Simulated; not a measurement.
# How far PBE-D3(BJ) and PBEsol-D3(BJ) part for As, pressure 1.5 GPa

Start from As in the A7 type structure (space group R-3m, No. 166; a = 3.783 Å, c = 10.109 Å (hexagonal axes); layered).

(Cell as relaxed with PBE-D3(BJ).)

Levels (PAW): PBE-D3(BJ) (420 eV, spin-orbit coupling left out); PBEsol-D3(BJ) (420 eV, scalar-relativistic without spin-orbit coupling).

Each level relaxes its own structure.

```
base                 PBE-D3(BJ)  PBEsol-D3(BJ)
-------------------  ----------  -------------
volume per atom        20.89 Å³       19.75 Å³
lattice parameter a  7.150 bohr     7.078 bohr
band gap                   zero           zero
```

Now apply this change: a hydrostatic pressure of 1.5 GPa.

| quantity | PBE-D3(BJ) | PBEsol-D3(BJ) |
|---|---|---|
| shortest interatomic distance | 4.776 bohr | 4.745 bohr |
| c/a ratio | 2.638 | 2.581 |
| band gap | zero | zero |

PBE-D3(BJ)'s shortest interatomic distance lies 0.031 bohr above PBEsol-D3(BJ)'s (0.7 %); PBE-D3(BJ)'s c/a ratio lies 0.057 above PBEsol-D3(BJ)'s; the two agree on the band gap. Neither level is exact; PBEsol-D3(BJ) is the comparison here, not a measurement.

The k-meshes differ: 11 × 11 × 11 for PBE-D3(BJ), which is coarse for a case with no gap, and 15 × 15 × 15 for PBEsol-D3(BJ). Part of the small differences may come from this. Load acts through the strain it causes; cell and atoms are relaxed under it. No phonon test of stability was made.
